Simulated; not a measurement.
## NaCl, response to strain

Take NaCl in the rock salt structure (space group Fm-3m, No. 225; a = 5.601 Å) as the base.

Strains are applied to the cell and any free atomic positions relax.

Calculations: PBEsol (PAW, no spin-orbit coupling).

Notes on the quantities. energy relative to the base: free energy F.

```tsv
isotropic strain (%)	energy relative to the base (meV/atom)
-3	16.2
-2.5	11.0
-2	7.0
0	0.0
0.5	0.4
1	1.5
1.5	3.4
2	?
2.5	9.0
```

Problem. Fit ΔE = Aε² + Bε³ (ε in %) to the rows shown and predict the withheld row.

Solution. Least squares on the printed values gives A = 1.60 and B = -0.065 meV/atom (largest residual 0.1 meV/atom); this predicts 5.9 meV/atom, and the run gives 5.9 meV/atom, in agreement.

Whether these cells are dynamically stable was not tested.
